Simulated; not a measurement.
Band offset of MgTe/CdTe (001) on MgTe by the potential line-up, from a (001) superlattice of 6 double layers of MgTe and 6 of CdTe (both in the zinc blende type), in-plane lattice that of MgTe; the cell holds Mg6Te12Cd6 (MgTe held in this type, which need not be the stable form). Offsets are the edge of CdTe less that of MgTe.

Values marked by level come from PBE (plane waves to 420 eV, PAW); HSE06 (plane waves to 420 eV, PAW); HSE06 with spin-orbit coupling (plane waves to 420 eV, PAW). Geometries and values that name no level are of the first. Values not marked SOC have no spin–orbit coupling. Its k-point mesh 5×5×1, Fermi–Dirac width 0.01 eV. HSE06 ran on meshes of its own (4×4×1, 4×4×3); its edges and gaps are taken over the mesh and over extra points off it, mostly where PBE has its edges.

| quantity (eV) | MgTe | CdTe |
|---|---|---|
| valence edge over the bulk's mean potential (HSE06) | -0.962 | -0.540 |
| conduction edge over the same (HSE06) | 2.208 | 0.882 |

In the superlattice the mean electrostatic potential energy in CdTe lies +0.244 eV against that in MgTe (PBE).

**Question.** Work out the offsets and the type of alignment.

**Answer.** Valence: -0.540 − (-0.962) + (+0.244) = +0.67 eV. Conduction: 0.882 − (2.208) + (+0.244) = -1.08 eV. The junction is type I (straddling).
